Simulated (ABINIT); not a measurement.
**Converging the SCF threshold: KCl (I4mm, 2 atoms in the cell)**

```yaml
crystal:
  lattice:
    - [0.00000, 3.13557, 3.13557]
    - [3.13557, 0.00000, 3.13557]
    - [3.13557, 3.13557, 0.00000]
  atoms:
    - { symbol: K, position: [0.00797, 0.00797, 0.99203] }
    - { symbol: Cl, position: [0.50000, 0.50000, 0.50000] }
```

Method: PBE, norm-conserving pseudopotentials (PseudoDojo nc-sr-05 PBE standard) (plane waves; ABINIT 10.0.3).

Base settings: pseudos = [K.upf, Cl.upf]; ecut = 37 Ha; ixc = 11; occopt = 3; tsmear = 0.02 eV; ngkpt = 3 3 3; nshiftk = 1; shiftk = 0 0 0; potentials = PseudoDojo nc-sr-05 PBE standard; nband = 13.

The mesh stays at the base's, so the ladder's end is converged at best in this setting alone.

Only quantities that move along the ladder and can be compared are tabulated.

The count of work is k-points × plane waves × bands × iterations; it is no time. 

The starting cell has typed, rounded lattice constants, without a prior relaxation at this level. Its lattice was rescaled by up to half a per cent. One atom was moved a little off its site on purpose.

```csv
toldfe,largest difference of a force vector from the last step's (eV/Å),count of work / last
0.0037 Ha,0.012,0.18
0.00037 Ha,0.008,0.23
3.7e-05 Ha,0.004,0.27
3.7e-06 Ha,0.004,0.27
3.7e-07 Ha,0.001,0.32
3.7e-08 Ha,0.001,0.32
3.7e-09 Ha,0.000,0.36
1e-09 Ha,0.000,0.41
3.7e-10 Ha,0.000,0.41
3.7e-12 Ha,0.000,0.45
3.7e-14 Ha,0.000,1.0
```

Coarsest toldfe that holds the forces within 0.005 eV/Å of the last step, with all finer ones: 3.7e-05 Ha, at 0.27 of the last step's count of work; the step before is off by 0.008 eV/Å.
